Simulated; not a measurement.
Cells marked so need not be the phases stable at ambient conditions, and some may be hypothetical.

 Where the default PAW files enter, the runs use the earlier of the program's two default sets.

The gap is the functional's own. No spin-orbit coupling. Mid-gap values are interpolated on the energy grid, and the slowest state is sought over a mesh of in-plane wavevectors, not at the zone centre alone.

A. (NH₄)₂SnF₆ (P-3m1, not sure to be the ambient phase, 17 atoms a cell, 9.1 Å³ an atom, -3 GPa at this level), along the normal of (001)
B. Rb2TiCl6 (Fm-3m, not sure to be the ambient phase, 9 atoms a cell, 27.7 Å³ an atom), along the normal of (111)
C. RbIO₃ (R3m, not sure to be the ambient phase, 5 atoms a cell, 18.5 Å³ an atom), along the normal of (100) in hexagonal axes

Question: Rank these by mid-gap decay constant of the slowest evanescent state (lowest first), as r2SCAN gives it.

Answer: C (0.32 1/Å), B (0.35 1/Å), A (0.50 1/Å)
